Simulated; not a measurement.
**A computed series for hypothetical P6_422 GaN: carrier doping**

The parent structure is GaN (space group P6_422, No. 181; a = 3.164 Å, c = 7.439 Å; a hypothetical phase, not in the database extracts checked).

Carriers are added at fixed cell with a uniform background; the Fermi–Dirac width is that of 300 K.

Levels (PAW): PBE (420 eV, no SOC); PBEsol (420 eV, without spin-orbit coupling).

The base cell above is that of PBE; each level relaxes its own structures.

```tsv
case	gap between the host's bands, PBE	gap between the host's bands, PBEsol
electrons 2.0×10^21 cm⁻³	1.17 eV	1.45 eV
electrons 3.0×10^21 cm⁻³	1.17 eV	[?]
electrons 1.0×10^22 cm⁻³	1.12 eV	[?]
electrons 2.0×10^22 cm⁻³	1.06 eV	[?]
holes 2.0×10^21 cm⁻³	1.23 eV	1.50 eV
holes 3.0×10^21 cm⁻³	1.25 eV	1.51 eV
holes 1.0×10^22 cm⁻³	1.35 eV	[?]
holes 2.0×10^22 cm⁻³	1.51 eV	1.75 eV
```

What belongs in the blanks?


- electrons 3.0×10^21 cm⁻³, gap between the host's bands, PBEsol: 1.45 eV
- electrons 1.0×10^22 cm⁻³, gap between the host's bands, PBEsol: 1.41 eV
- electrons 2.0×10^22 cm⁻³, gap between the host's bands, PBEsol: 1.36 eV
- holes 1.0×10^22 cm⁻³, gap between the host's bands, PBEsol: 1.61 eV

PBE lies below PBEsol in every row, by 0.24 eV to 0.30 eV. They put the cases in the same order.

Carriers are added with a uniform compensating background; total energy and stress of such cells depend on the potential's zero and are not compared; many-body gap narrowing is missing at this level. Whether these cells are dynamically stable was not tested. The base started in P3_121 and relaxed to P6_422 at this level.
